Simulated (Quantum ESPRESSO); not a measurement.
A self-consistent single point of Ni3Sn (Pm-3m, 4 atoms in the cell) with Quantum ESPRESSO.

Method: PBEsol, PSlibrary ultrasoft (PBE) pseudopotentials (plane waves; Quantum ESPRESSO).

```yaml
crystal:
  lattice:
    - [3.73490, 0.00000, 0.00000]
    - [0.00000, 3.73490, 0.00000]
    - [0.00000, 0.00000, 3.73490]
  atoms:
    - { symbol: Ni, position: [0.00000, 0.50000, 0.50000], spin: 2.0 }
    - { symbol: Ni, position: [0.50000, 0.00000, 0.50000], spin: 2.0 }
    - { symbol: Ni, position: [0.50000, 0.50000, 0.00000], spin: 2.0 }
    - { symbol: Sn, position: [0.00000, 0.00000, 0.00000] }
```
(The spins are starting values, not results.)

Reference input (self-consistent single point, DFT, PBEsol, plane waves, PSlibrary ultrasoft (PBE) pseudopotentials): ecutwfc = 55 Ry; ecutrho = 330 Ry; occupations = smearing; smearing = cold; degauss = 0.0036749 Ry; nspin = 2; input_dft = pbesol; potentials = {Ni: Ni.pbe-n-rrkjus_psl.1.0.0.UPF, Sn: Sn.pbe-dn-rrkjus_psl.1.0.0.UPF}; K_POINTS = automatic 9 9 9 1 1 1; conv_thr = 1e-10 Ry; mixing_beta = 0.2. This run's input differs from it in these lines:

```diff
@@ -14,3 +14,3 @@
   ecutwfc = 55,
-  ecutrho = 330,
+  ecutrho = 110,
   occupations = 'smearing',
```

The program printed (abridged):

```
     Self-consistent Calculation

     iteration #  1     ecut=    55.00 Ry     beta= 0.20

     total energy              =    -463.00918078 Ry
     estimated scf accuracy    <       0.52660726 Ry

     total magnetization       =     1.52 Bohr mag/cell
     absolute magnetization    =     1.61 Bohr mag/cell

     iteration #  2     ecut=    55.00 Ry     beta= 0.20

     total energy              =    -463.11142132 Ry
     estimated scf accuracy    <       0.12045941 Ry

     total magnetization       =     1.75 Bohr mag/cell
     absolute magnetization    =     1.97 Bohr mag/cell

     iteration #  3     ecut=    55.00 Ry     beta= 0.20

   [... lines left out ...]

     iteration # 30     ecut=    55.00 Ry     beta= 0.20

     total energy              =    -463.17088503 Ry
     estimated scf accuracy    <          3.4E-10 Ry

     total magnetization       =     0.13 Bohr mag/cell
     absolute magnetization    =     0.16 Bohr mag/cell

     iteration # 31     ecut=    55.00 Ry     beta= 0.20

     Magnetic moment per site  (integrated on atomic sphere of radius R)
     atom   1 (R=0.292)  charge=  9.0211  magn=  0.0476
     atom   2 (R=0.292)  charge=  9.0211  magn=  0.0476
     atom   3 (R=0.292)  charge=  9.0211  magn=  0.0476
     atom   4 (R=0.292)  charge= 11.3920  magn= -0.0029
     End of self-consistent calculation

     the Fermi energy is    14.2683 ev

!    total energy              =    -463.17088503 Ry
     estimated scf accuracy    <          9.4E-11 Ry
     smearing contrib. (-TS)   =       0.00005368 Ry
     internal energy E=F+TS    =    -463.17093871 Ry

     total magnetization       =     0.13 Bohr mag/cell
     absolute magnetization    =     0.16 Bohr mag/cell

     convergence has been achieved in  31 iterations

     Forces acting on atoms (cartesian axes, Ry/au):

     atom    1 type  1   force =     0.00000000    0.00000000    0.00000000
   [... zero for the other atoms too ...]

     Total force =     0.000000     Total SCF correction =     0.000000

          total   stress  (Ry/bohr**3)                   (kbar)     P=      -80.85
  -0.00054962   0.00000000   0.00000000          -80.85        0.00        0.00
   0.00000000  -0.00054962   0.00000000            0.00      -80.85        0.00
   0.00000000   0.00000000  -0.00054962            0.00        0.00      -80.85

   JOB DONE.
```

The run converged in 31 iterations. Against the reference run the free energy goes down by 4.6 meV/atom, the pressure goes from -8.37 to -8.09 GPa and the size of the net moment goes from 0.00 to 0.03 μB/atom.

The starting cell comes from a database of published, mostly measured structures (it also holds non-ambient and calculated ones), without a prior relaxation at this level. The reference run ended non-magnetic, while this run kept a small moment of 0.13 μB per cell; neither need be the lowest state. Here ecutrho is below four times ecutwfc, too low to hold the full density, so the small moment shouldn't be taken as a property of the material.

Cost on one core of a shared machine: roughly 3 min.
